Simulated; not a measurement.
# MnSi: pressure series

The parent structure is MnSi (space group P2_13, No. 198; ferromagnetic).

```yaml
crystal:
  lattice:
    - [4.56029, 0.00000, 0.00000]
    - [0.00000, 4.56029, 0.00000]
    - [0.00000, 0.00000, 4.56029]
  atoms:
    - { symbol: Mn, position: [0.13909, 0.13909, 0.13909] }
    - { symbol: Mn, position: [0.63909, 0.36091, 0.86091] }
    - { symbol: Mn, position: [0.86091, 0.63909, 0.36091] }
    - { symbol: Mn, position: [0.36091, 0.86091, 0.63909] }
    - { symbol: Si, position: [0.84525, 0.84525, 0.84525] }
    - { symbol: Si, position: [0.34525, 0.65475, 0.15475] }
    - { symbol: Si, position: [0.15475, 0.34525, 0.65475] }
    - { symbol: Si, position: [0.65475, 0.15475, 0.34525] }
```

Cell and atoms are relaxed at each pressure.

All numbers come from r2SCAN (PAW; 500 eV plane waves; no spin-orbit coupling), earlier PAW set.

Notes on the quantities. enthalpy: H = E + PV relative to the base's energy.

```json
[
 {"change": "base", "largest site moment": "2.19 μB", "shortest interatomic distance": "2.321 Å", "enthalpy": "–"},
 {"change": "pressure 1.8 GPa", "largest site moment": "2.18 μB", "shortest interatomic distance": "2.315 Å", "enthalpy": "+0.13 eV/atom"},
 {"change": "pressure 4.2 GPa", "largest site moment": "2.16 μB", "shortest interatomic distance": "2.307 Å", "enthalpy": "+0.31 eV/atom"},
 {"change": "pressure 9 GPa", "largest site moment": "2.11 μB", "shortest interatomic distance": "2.292 Å", "enthalpy": "+0.65 eV/atom"},
 {"change": "pressure 18 GPa", "largest site moment": "?", "shortest interatomic distance": "?", "enthalpy": "+1.28 eV/atom"}
]
```

Question: Some entries are withheld; estimate them.

Answer: 
- pressure 18 GPa, largest site moment: 1.95 μB
- pressure 18 GPa, shortest interatomic distance: 2.261 Å

Other magnetic orders, which the real material may have, were not ruled out. Load acts through the strain it causes; cell and atoms are relaxed under it. Stability against distortions was not tested. No other phases were tried under pressure.
